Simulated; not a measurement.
Base system: FeS2 (space group Pnnm, No. 58; non-magnetic).

```yaml
crystal:
  lattice:
    - [4.36748, 0.00000, 0.00000]
    - [0.00000, 5.33315, 0.00000]
    - [0.00000, 0.00000, 3.34441]
  atoms:
    - { symbol: Fe, position: [0.50000, 0.50000, 0.50000] }
    - { symbol: Fe, position: [0.00000, 0.00000, 0.00000] }
    - { symbol: S, position: [0.70718, 0.87443, 0.50000] }
    - { symbol: S, position: [0.20718, 0.62557, 0.00000] }
    - { symbol: S, position: [0.79282, 0.37443, 0.00000] }
    - { symbol: S, position: [0.29282, 0.12557, 0.50000] }
```

Level of theory: PBEsol, PAW, cutoff 420 eV, without spin-orbit coupling.

Before the change:

```
Quantity                         Value
-----------------------------  -------
Band gap                       0.92 eV
Shortest interatomic distance  2.192 Å
```

Now apply this change: Te takes the place of S on all its sites; the structure is relaxed again.

Estimate the effect on the band gap.

The band gap becomes zero (base: 0.92 eV).

Predict the new shortest interatomic distance.

The shortest interatomic distance grows by 0.323 Å to 2.515 Å.

With Te present, leaving out spin-orbit coupling can change the band edges. Whether these cells are dynamically stable was not tested. Seeded moments were not kept for S → Te and the base. All final runs are without spin polarisation. Gaps under 0.05 eV, about the width of the smearing, are given as zero. The zero or small gap of FeTe2 can change with the level of theory.
